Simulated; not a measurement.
Consider this model of amorphous Ge-Sb-Te (Ge28Sb28Te70).

```
Ge2Sb2Te5
1.0
   16.16667     0.73455     0.14417
    0.73455    15.78472    -0.38362
    0.14417    -0.38362    16.05925
Ge Sb Te
28 28 70
Direct
  0.44817   0.35369   0.30488
  0.22409   0.15749   0.14423
  0.17102   0.98569   0.58441
  0.77204   0.38471   0.87074
  0.28006   0.75389   0.62147
  0.57838   0.34895   0.07748
  0.69282   0.08012   0.02594
  0.65376   0.03465   0.35414
  0.66946   0.03835   0.51149
  0.80772   0.93126   0.69162
  0.69389   0.68392   0.56567
  0.53884   0.45635   0.81084
  0.73285   0.81540   0.06188
  0.57500   0.71180   0.35560
  0.11592   0.97946   0.93621
  0.10320   0.53235   0.57265
  0.62716   0.12796   0.74331
  0.58048   0.89750   0.67890
  0.26591   0.50292   0.59558
  0.30363   0.95135   0.79063
  0.76907   0.01980   0.23245
  0.24160   0.67233   0.02830
  0.13204   0.21889   0.53087
  0.33533   0.52865   0.73365
  0.42294   0.28191   0.67616
  0.89183   0.46048   0.09665
  0.86705   0.96890   0.45767
  0.43702   0.67092   0.86868
  0.44499   0.99228   0.44376
  0.87054   0.77033   0.37415
  0.22708   0.88962   0.16099
  0.02528   0.75997   0.17889
  0.05967   0.78347   0.49725
  0.24367   0.38647   0.17936
  0.40396   0.86124   0.20050
  0.13988   0.11595   0.74849
  0.50059   0.12665   0.16420
  0.72141   0.54469   0.22806
  0.99221   0.80997   0.80425
  0.12817   0.46786   0.99334
  0.48043   0.88529   0.98788
  0.48961   0.18802   0.84046
  0.88333   0.22758   0.39455
  0.99291   0.31812   0.28980
  0.15238   0.38460   0.76391
  0.79788   0.15336   0.74644
  0.92735   0.09499   0.96151
  0.87683   0.59972   0.85425
  0.93037   0.35338   0.54965
  0.89622   0.63408   0.57598
  0.05400   0.63573   0.83288
  0.45057   0.58146   0.19546
  0.03494   0.22937   0.02651
  0.54550   0.44716   0.54223
  0.65714   0.59618   0.98663
  0.74395   0.32270   0.32122
  0.33302   0.49059   0.30653
  0.44665   0.85568   0.81362
  0.29402   0.49561   0.03322
  0.82591   0.76744   0.75215
  0.93593   0.63512   0.25609
  0.23405   0.85605   0.98527
  0.34319   0.04075   0.09355
  0.32109   0.62092   0.50810
  0.19880   0.71394   0.20544
  0.22275   0.84221   0.48574
  0.41635   0.72378   0.04097
  0.97340   0.04840   0.79548
  0.53375   0.07598   0.97089
  0.61755   0.96382   0.13707
  0.48885   0.53145   0.97078
  0.36394   0.38563   0.81184
  0.99473   0.18913   0.60716
  0.80492   0.32609   0.70289
  0.65440   0.30496   0.47347
  0.22077   0.24132   0.28878
  0.21736   0.27111   0.02392
  0.83605   0.66261   0.02139
  0.32064   0.97848   0.32396
  0.51500   0.14093   0.35347
  0.57146   0.89142   0.34554
  0.53100   0.67662   0.51487
  0.16037   0.88411   0.77576
  0.06485   0.46114   0.15966
  0.67404   0.97638   0.80652
  0.92962   0.43300   0.92374
  0.63103   0.78701   0.93115
  0.37883   0.37534   0.53608
  0.08677   0.08206   0.12021
  0.69205   0.53203   0.80863
  0.86660   0.44290   0.36266
  0.83057   0.94613   0.01697
  0.02080   0.86469   0.32804
  0.78179   0.20078   0.93093
  0.98188   0.93582   0.57979
  0.56405   0.48332   0.30021
  0.76642   0.84900   0.25281
  0.27071   0.65379   0.83566
  0.10881   0.69057   0.64918
  0.66452   0.20809   0.14949
  0.60987   0.67567   0.16515
  0.99891   0.46969   0.68436
  0.25350   0.09214   0.88737
  0.39122   0.72269   0.30938
  0.58474   0.33870   0.67561
  0.76929   0.52325   0.59493
  0.01045   0.57319   0.43631
  0.09582   0.36081   0.45565
  0.06660   0.64771   0.00937
  0.63774   0.73611   0.72519
  0.53926   0.09445   0.60600
  0.43547   0.84080   0.57044
  0.23626   0.25038   0.65719
  0.48119   0.58747   0.70231
  0.42133   0.31297   0.13733
  0.92651   0.05879   0.32790
  0.88944   0.28990   0.13906
  0.80296   0.11492   0.54842
  0.99171   0.85504   0.98078
  0.04878   0.26365   0.82680
  0.73928   0.64119   0.38692
  0.72166   0.43378   0.05775
  0.19270   0.08214   0.44765
  0.71490   0.87883   0.55598
  0.59310   0.30541   0.90828
  0.33466   0.00801   0.63941
```

Calculation: PBE, scalar-relativistic without spin-orbit coupling, PAW (unnamed code default set, large-core Te) (plane waves to 420 eV). Neutral PBE cell, which sets pressure and energy (the geometry was relaxed at the zone centre): sampling: a 2×2×2 Γ-centred mesh; Fermi-Dirac width 0.05 eV; no spin polarisation.

The cell was made by melting and quenching with the CHGNet potential and then relaxed with DFT. The hot cell started wider than the set density and was brought back towards it in steps. It is the lowest in DFT energy of 8 quenches. It is a model cell: composition and starting density were chosen by hand, and all elements were melted together. No dispersion term was used. Its density started from a set value of 5.84 and ended at 5.84 g/cm³. The simulated quench (nominally 20 K/ps over its main leg) is rapid and tends to freeze in more defects than a deposited or slowly cooled glass has. Values belong to this one cell and scatter from quench to quench. The volume was held where the preparation left it and the shape relaxed.

Question: Give the pressure and the spacing of the highest filled and lowest empty levels.

Answer: 
| Quantity | Result |
|---|---|
| Pressure on a 2×2×2 Γ-centred mesh | 1.44 GPa |
| Largest force and stress component on that mesh (the relaxation ran on the zone centre alone) | 0.37 eV/Å and 1.5 GPa |
| Gap on a 2×2×2 Γ-centred mesh (PBE) | within the smearing (under twice its width) |

Question: At PBE and the zone centre, how localised are the states just below and above the Fermi level (participation number: the atoms over which a state spreads)?

Answer: The highest filled state is spread over 70.0 atoms' worth, largest on Te110, with weights by element (charge in smoothed Voronoi cells) Te 0.63, Sb 0.19, Ge 0.17. The lowest empty state is spread over 57.5 atoms' worth, largest on Te105, with weights by element (charge in smoothed Voronoi cells) Te 0.66, Ge 0.18, Sb 0.16.

At the zone centre alone these two states lie 0.24 eV apart. On the 2×2×2 mesh the gap closes and levels at the Fermi energy are partly filled. A closed spacing in one fast-quenched cell at PBE doesn't show the material to be a metal.

Bonds are counted up to Ge-Ge 2.85 Å, Ge-Sb 3.11 Å, Ge-Te 3.18 Å, Sb-Sb 3.38 Å, Sb-Te 3.34 Å, Te-Te 3.31 Å.
